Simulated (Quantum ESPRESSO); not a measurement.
A short convergence ladder for MgH₂ (Cmm2, 6 atoms in the cell)

```
MgH2
1.0
    4.53356     0.00000     0.00000
    0.00000     4.53356     0.00000
    0.00000     0.00000     3.02906
Mg H
2 4
Direct
  0.00000   0.00000   0.01651
  0.50000   0.50000   0.50000
  0.30400   0.30400   0.00000
  0.80400   0.19600   0.50000
  0.19600   0.80400   0.50000
  0.69600   0.69600   0.00000
```

Base method: PBE, GBRV 1.5 ultrasoft (PBE) pseudopotentials (plane waves; Quantum ESPRESSO 7.5).

Base settings: ecutwfc = 40 Ry; ecutrho = 200 Ry; occupations = smearing; smearing = fermi-dirac; degauss = 0.000734986 Ry; potentials = {Mg: mg_pbe_v1.4.uspp.F.UPF, H: h_pbe_v1.4.uspp.F.UPF}; K_POINTS = automatic 3 3 5 0 0 0; conv_thr = 1e-10 Ry.

**The width of Fermi-Dirac smearing**

The mesh stays at the base's, so the ladder's end is converged at best in this setting alone.

Only quantities that move along the ladder and can be compared are tabulated.

| degauss | free energy less the last step's (meV/atom) | pressure (GPa) |
|---|---|---|
| 0.073499 Ry | -73.30 | 1.09 |
| 0.036749 Ry | -2.49 | -0.49 |
| 0.0147 Ry | 0.00 | -0.59 |
| 0.0073499 Ry | 0.00 | -0.59 |
| 0.00147 Ry | 0.00 | -0.59 |

Widest degauss that holds the free energy within 2 meV/atom of the last step, with all finer ones: 0.0147 Ry; the step before is off by 2.5 meV/atom.

Widest degauss that holds the pressure within 0.05 GPa of the last step, with all finer ones: 0.0147 Ry; the step before is off by 0.09 GPa.

On the base run: the starting cell has typed, rounded lattice constants, without a prior relaxation at this level. Its lattice was rescaled by up to half a per cent. One atom was moved a little off its site on purpose.
